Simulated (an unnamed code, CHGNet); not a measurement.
How the equilibrium volume per atom of α-quartz-type GeO₂ (metastable phase) moves with the method

No measured value is used here.

```json
[
 {"level (code)": "CHGNet-r²SCAN", "value (Å³/atom)": "13.36"},
 {"level (code)": "LDA (unnamed code)", "value (Å³/atom)": "12.92"},
 {"level (code)": "PBE (unnamed code)", "value (Å³/atom)": "___"},
 {"level (code)": "PBE-D3(BJ) (unnamed code)", "value (Å³/atom)": "___"},
 {"level (code)": "PBE-D4 (unnamed code)", "value (Å³/atom)": "13.58"},
 {"level (code)": "r²SCAN+rVV10 (unnamed code)", "value (Å³/atom)": "13.18"}
]
```

Some entries are withheld; supply them.


- PBE (unnamed code), value (Å³/atom): 14.40
- PBE-D3(BJ) (unnamed code), value (Å³/atom): 13.72

Cutoffs differ between the levels. The unnamed code's density-functional and Hartree–Fock values are scalar-relativistic unless marked +SOC, with PAW data made under PBE.

Machine-learned potentials (CHGNet-r²SCAN) are trained on DFT data: a solid inside that data is no test of them.
